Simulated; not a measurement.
HfSiO (model structure, started from the ZrSiS type, P4/nmm, No. 129, 6 atoms in the cell)

Computed with r²SCAN (plane waves, PAW).

Numerical settings: plane-wave cutoff 560 eV, 18×18×8 k mesh (along the axes of the cell as run), Fermi–Dirac smearing 0.05 eV, scalar-relativistic PAW data made under PBE.

Cell (relaxed at this level):

HfOSi is modelled in the tetragonal space group P4/nmm, origin choice 1 (No. 129), Pearson symbol tP6. Conventional cell: a = 3.2852 Å, b = 3.2852 Å, c = 7.2005 Å, α = 90.00°, β = 90.00°, γ = 90.00°. Hf on 2c is surrounded by 1 O at 2.170 Å and 4 O at 2.402 Å and 4 Si at 2.753 Å. Si on 2a sees 4 Si at 2.323 Å and 4 Hf at 2.753 Å. O on 2c has 1 Hf at 2.170 Å and 4 Hf at 2.402 Å. (Neighbours: up to the widest gap in distance over summed covalent radii, below 1.35, at either atom; cation-cation and far metal-metal contacts left out.)

For HfSiO (model structure, started from the ZrSiS type, P4/nmm, No. 129, 6 atoms in the cell), the band gap comes out as zero (no gap) and the bulk modulus is 189 GPa.

Note: the bulk modulus is −V dP/dV from two relaxed cells at ±2 % in volume; the relaxation could raise the start's symmetry but not lower it, so the cell can be a saddle point.

Spin–orbit coupling is not included; it can open a gap where bands touch, and shift volumes and moduli.

A model structure was made by putting elements into a prototype or built by hand; it is no filed structure, need not be a known phase, and can be a saddle point held by its symmetry.
